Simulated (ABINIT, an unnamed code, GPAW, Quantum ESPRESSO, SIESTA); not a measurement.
Code comparison for KCl (Fm-3m, 2 atoms in the cell)

Self-consistent single point.

```xyz
2
Lattice="0.0000 3.1419 3.1419 3.1419 0.0000 3.1419 3.1419 3.1419 0.0000" Properties=species:S:1:pos:R:3 pbc="T T T"
K      0.0000     0.0000     0.0000
Cl     3.1419     3.1419     3.1419
```

Shared settings, as the unnamed code writes them: kpoints.mp_grid.grid = 1 1 1; scf.occupations.method = fermi_dirac; scf.occupations.width = 0.01 eV. Potentials and cutoffs stand in the table.

```csv
code,model,pressure (GPa),cutoff
SIESTA,"GGA PBEsol, numerical atomic orbitals DZP, PseudoDojo PBEsol standard norm-conserving potentials (rewritten from UPF to PSML)",11.25,grid 350 Ry
ABINIT,"PBEsol, norm-conserving pseudopotentials (PseudoDojo nc-sr-04 PBEsol standard)",12.79,74 Ry
unnamed code,"PBEsol, PAW files made with PBE",12.81,default
GPAW,"PBEsol, GPAW PAW datasets PBEsol (made by gpaw-setup)",12.66,550 eV
Quantum ESPRESSO,"PBEsol, GBRV 1.5 ultrasoft (PBESOL) pseudopotentials",12.18,40 Ry
```

The spread over the programs that give each value: pressure within 1.56 GPa.

SIESTA uses small atom-centred bases, whose incompleteness enters pressures, forces and empty levels differently from a plane-wave cutoff. The unnamed code's pressure is given at a fixed set of plane waves, as the other plane-wave codes print theirs. In the pressure, SIESTA (by 1.48) lies more than 1 GPa from the median of the plane-wave programs.

On the base mesh (5 5 5) the same programs gave: the unnamed code pressure -0.34 GPa, gap on the mesh 5.041 eV; Quantum ESPRESSO pressure -0.99 GPa; ABINIT pressure -0.35 GPa; GPAW pressure -0.47 GPa; SIESTA pressure 0.53 GPa.

The values differ from the base mesh's, so the mesh still matters here: the table compares the programs at equal settings.

The starting cell comes from a database of computed structures (which also holds hypothetical and non-ambient phases and stackings), without a prior relaxation at this level.

Left out of this page: CP2K (on another mesh); PySCF, Elk and FLEUR (not drawn, or without a comparable value).

Keys are those of the unnamed code.
